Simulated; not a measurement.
Consider this model of amorphous Ca18Al24O54.

```yaml
crystal:
  lattice:
    - [11.59615, 0.08218, 0.06689]
    - [0.08218, 10.61757, -0.19234]
    - [0.06689, -0.19234, 10.30902]
  atoms:
    - { symbol: Ca, position: [0.04981, 0.78449, 0.81963] }
    - { symbol: Ca, position: [0.54994, 0.03390, 0.44912] }
    - { symbol: Ca, position: [0.45633, 0.89148, 0.74670] }
    - { symbol: Ca, position: [0.04649, 0.04675, 0.65730] }
    - { symbol: Ca, position: [0.38084, 0.84861, 0.28160] }
    - { symbol: Ca, position: [0.86668, 0.56610, 0.87908] }
    - { symbol: Ca, position: [0.30017, 0.47453, 0.78330] }
    - { symbol: Ca, position: [0.51025, 0.07795, 0.01818] }
    - { symbol: Ca, position: [0.56893, 0.37806, 0.30321] }
    - { symbol: Ca, position: [0.27980, 0.48345, 0.34122] }
    - { symbol: Ca, position: [0.74137, 0.54668, 0.56339] }
    - { symbol: Ca, position: [0.08703, 0.61745, 0.06664] }
    - { symbol: Ca, position: [0.75970, 0.84259, 0.89396] }
    - { symbol: Ca, position: [0.20544, 0.98509, 0.02178] }
    - { symbol: Ca, position: [0.04164, 0.30857, 0.13380] }
    - { symbol: Ca, position: [0.07354, 0.80962, 0.38670] }
    - { symbol: Ca, position: [0.67521, 0.35521, 0.97306] }
    - { symbol: Ca, position: [0.87778, 0.85899, 0.17424] }
    - { symbol: Al, position: [0.54154, 0.30995, 0.68504] }
    - { symbol: Al, position: [0.02725, 0.53826, 0.36546] }
    - { symbol: Al, position: [0.84769, 0.32017, 0.37528] }
    - { symbol: Al, position: [0.27072, 0.95122, 0.54513] }
    - { symbol: Al, position: [0.23135, 0.68172, 0.52829] }
    - { symbol: Al, position: [0.67452, 0.08462, 0.72033] }
    - { symbol: Al, position: [0.06081, 0.33625, 0.83379] }
    - { symbol: Al, position: [0.06148, 0.29267, 0.51476] }
    - { symbol: Al, position: [0.81142, 0.83909, 0.57410] }
    - { symbol: Al, position: [0.31064, 0.22310, 0.54915] }
    - { symbol: Al, position: [0.58071, 0.63936, 0.08629] }
    - { symbol: Al, position: [0.41053, 0.39991, 0.05582] }
    - { symbol: Al, position: [0.84098, 0.05808, 0.46150] }
    - { symbol: Al, position: [0.80764, 0.55516, 0.21435] }
    - { symbol: Al, position: [0.49015, 0.56460, 0.54246] }
    - { symbol: Al, position: [0.54466, 0.60893, 0.80830] }
    - { symbol: Al, position: [0.92292, 0.09374, 0.90962] }
    - { symbol: Al, position: [0.83320, 0.27446, 0.69142] }
    - { symbol: Al, position: [0.62911, 0.73211, 0.35487] }
    - { symbol: Al, position: [0.10442, 0.06393, 0.31478] }
    - { symbol: Al, position: [0.32920, 0.17762, 0.24927] }
    - { symbol: Al, position: [0.77794, 0.13049, 0.17247] }
    - { symbol: Al, position: [0.34274, 0.68530, 0.99100] }
    - { symbol: Al, position: [0.33133, 0.19559, 0.83285] }
    - { symbol: O, position: [0.23638, 0.09820, 0.62443] }
    - { symbol: O, position: [0.68517, 0.25653, 0.76650] }
    - { symbol: O, position: [0.62200, 0.97950, 0.83908] }
    - { symbol: O, position: [0.82523, 0.43894, 0.71355] }
    - { symbol: O, position: [0.04329, 0.94346, 0.21806] }
    - { symbol: O, position: [0.96916, 0.25043, 0.93941] }
    - { symbol: O, position: [0.40901, 0.68877, 0.83562] }
    - { symbol: O, position: [0.42974, 0.26440, 0.95280] }
    - { symbol: O, position: [0.57835, 0.65443, 0.65084] }
    - { symbol: O, position: [0.00859, 0.27662, 0.67676] }
    - { symbol: O, position: [0.53169, 0.60405, 0.38381] }
    - { symbol: O, position: [0.64605, 0.20745, 0.13970] }
    - { symbol: O, position: [0.17480, 0.17542, 0.21909] }
    - { symbol: O, position: [0.97009, 0.40092, 0.43401] }
    - { symbol: O, position: [0.93172, 0.92370, 0.50686] }
    - { symbol: O, position: [0.93339, 0.63923, 0.27643] }
    - { symbol: O, position: [0.45139, 0.72896, 0.10143] }
    - { symbol: O, position: [0.82988, 0.03443, 0.03355] }
    - { symbol: O, position: [0.34860, 0.03544, 0.87064] }
    - { symbol: O, position: [0.20932, 0.76788, 0.99259] }
    - { symbol: O, position: [0.80825, 0.22614, 0.51172] }
    - { symbol: O, position: [0.39116, 0.17726, 0.40807] }
    - { symbol: O, position: [0.20537, 0.33305, 0.49570] }
    - { symbol: O, position: [0.20188, 0.28332, 0.86091] }
    - { symbol: O, position: [0.82368, 0.47374, 0.06625] }
    - { symbol: O, position: [0.37764, 0.28847, 0.69162] }
    - { symbol: O, position: [0.31248, 0.52049, 0.00956] }
    - { symbol: O, position: [0.37105, 0.03879, 0.16185] }
    - { symbol: O, position: [0.74834, 0.73400, 0.46114] }
    - { symbol: O, position: [0.18633, 0.82598, 0.61618] }
    - { symbol: O, position: [0.72692, 0.98689, 0.57415] }
    - { symbol: O, position: [0.11474, 0.48143, 0.23419] }
    - { symbol: O, position: [0.20730, 0.96898, 0.39264] }
    - { symbol: O, position: [0.92874, 0.74443, 0.98911] }
    - { symbol: O, position: [0.55317, 0.40627, 0.53960] }
    - { symbol: O, position: [0.64591, 0.66016, 0.92831] }
    - { symbol: O, position: [0.85311, 0.76653, 0.71710] }
    - { symbol: O, position: [0.69555, 0.67420, 0.19886] }
    - { symbol: O, position: [0.78282, 0.02917, 0.30614] }
    - { symbol: O, position: [0.41273, 0.90356, 0.53749] }
    - { symbol: O, position: [0.85056, 0.10760, 0.75463] }
    - { symbol: O, position: [0.52431, 0.44633, 0.80491] }
    - { symbol: O, position: [0.25889, 0.70322, 0.36138] }
    - { symbol: O, position: [0.09181, 0.61402, 0.49876] }
    - { symbol: O, position: [0.06226, 0.50115, 0.87180] }
    - { symbol: O, position: [0.88133, 0.24144, 0.22864] }
    - { symbol: O, position: [0.37745, 0.33566, 0.21078] }
    - { symbol: O, position: [0.33792, 0.57079, 0.57638] }
    - { symbol: O, position: [0.75786, 0.45156, 0.34202] }
    - { symbol: O, position: [0.54519, 0.47597, 0.09872] }
    - { symbol: O, position: [0.01938, 0.14291, 0.44204] }
    - { symbol: O, position: [0.04233, 0.99205, 0.87022] }
    - { symbol: O, position: [0.56608, 0.87103, 0.31456] }
    - { symbol: O, position: [0.54615, 0.13937, 0.64025] }
```

Methods: PBE, scalar-relativistic without spin-orbit coupling; r2SCAN, scalar-relativistic without spin-orbit coupling; HSE06, scalar-relativistic without spin-orbit coupling. Neutral PBE cell, which sets geometry, pressure and energy: sampling: a 2×2×2 Γ-centred mesh; Fermi-Dirac width 0.02 eV; no spin polarisation. Exact exchange is cut at the faces of this 10 Å cell, which leaves hybrid gaps a finite-size error.

Preparation: random packing, a CHGNet melt and quench, and a DFT relaxation. O atoms were pushed apart during the dynamics, to hinder bonds among them. The hot cell started wider than the set density and was brought back towards it in steps. It is the lowest in DFT energy of 2 quenches. It is a model cell: composition and starting density were chosen by hand, and all elements were melted together. No dispersion term was used. Cooling ran many orders faster than in experiment, which tends to leave more defects and strain. One small periodic cell is one sample of the glass; other quenches scatter about these values. Volume and shape were free in the relaxation.

Problem. Give the pressure and the spacing of the highest filled and lowest empty levels.

Solution. 
```json
{
  "Pressure on a 2×2×2 Γ-centred mesh": "0.03 GPa",
  "Largest force and stress component on that mesh (the relaxation ran on the zone centre alone)": "0.02 eV/Å and 0.1 GPa",
  "Level gap on a 2×2×2 Γ-centred mesh (PBE)": "3.14 eV",
  "Level gap at the zone centre (PBE)": "3.14 eV",
  "Level gap at the zone centre (r2SCAN)": "3.66 eV",
  "Level gap at the zone centre (HSE06)": "4.65 eV",
  "Distance between the nearest levels spread over more than a fifth of the atoms or a third of the atoms of their main element (six at least) (PBE, zone centre)": "3.82 eV"
}
```

Problem. At PBE and the zone centre, how localised are the states just below and above the Fermi level (participation number: the atoms over which a state spreads)?

Solution. The highest filled state is spread over 3.5 atoms' worth, largest on O95, with weights by element (charge in smoothed Voronoi cells) O 0.93, Al 0.04, Ca 0.04. The lowest empty state is spread over 83.4 atoms' worth, largest on Ca9, with weights by element (charge in smoothed Voronoi cells) O 0.54, Ca 0.26, Al 0.20.

At PBE the levels at the filled edge of the gap are localised (band-tail or defect states), and the nearest spread-out levels lie 3.8 eV apart at the zone centre.

Bonds are counted up to Ca-Ca 3.87 Å, Ca-Al 3.27 Å, Ca-O 2.92 Å, Al-Al 2.66 Å, Al-O 2.38 Å, O-O 1.58 Å. Two cations that share two anions don't count as bonded, nor two that share one unless they lie closer than Ca-Ca 3.77 Å, Ca-Al 3.18 Å, Al-Al 2.59 Å.

Added carriers, by PBE, scalar-relativistic without spin-orbit coupling run with an electronic-structure code on the zone centre alone. Charged cells keep the cell fixed and stand in a uniform background, with no image correction, at a width of 0.01 eV; where the count is odd the moment is locked at 1 μB, unless the neutral cell bore moments. Each starts from the undistorted neutral geometry alone. PBE's self-interaction favours spread-out carriers, so it can miss traps that a hybrid finds.

Problem. What happens at PBE when the cell takes an extra electron and the atoms relax?

Solution. Relaxation lowers the charged cell by 0.02 eV. The largest moves are Al23 0.03 Å, O54 0.02 Å, O85 0.02 Å, Al21 0.02 Å. The level that holds the added charge spreads over 80.1 atoms' worth, most on Ca9 (weight 0.03): a carrier spread over the cell. No bond crosses its cut-off with a change of over 0.15 Å (metal-metal contacts aside). Made neutral again at that geometry, the cell lies +0.02 eV from the neutral start.

Problem. What happens at PBE when the cell takes a hole and the atoms relax?

Solution. Relaxation lowers the charged cell by 0.27 eV. The largest moves are O82 0.16 Å, O44 0.16 Å, O46 0.14 Å, Al24 0.13 Å. The level that was emptied spreads over 4.2 atoms' worth, most on O96 (weight 0.37): a localised (trapped) carrier, which neighbours of that atom can share. No bond crosses its cut-off with a change of over 0.15 Å (metal-metal contacts aside). Made neutral again at that geometry, the cell lies +0.89 eV from the neutral start.
